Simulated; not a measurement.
Input:

```xyz
2
Lattice="0.0266 3.0761 3.0761 3.0761 0.0266 3.0761 3.0761 3.0761 0.0266" Properties=species:S:1:pos:R:3 pbc="T T T"
Ga    -0.0039    -0.0039    -0.0039
Sb     4.6380     4.6380     4.6380
```

The numbers are results of PBEsol, rigid bands (plane waves, PAW, scalar-relativistic), not measurements. Condition of this run: uniaxial stress along [111] of -1 GPa (compression positive) (the target of the relaxation). How the cell was made: cell and atoms relaxed with PBEsol, then loaded as said.

Problem. Is this a good metal at this level?

Solution. No. No gap shows, but r2SCAN opens one on the same cell, so the missing gap may be the functional's error (that test had no spin-orbit coupling). N(E_F) = 0.00103 states/eV a cell at 300 K and the Drude plasma energy along each Cartesian axis is 0.141 eV, far under that of a simple or noble metal.

Spin-orbit coupling is left out; it can open or close a small gap.
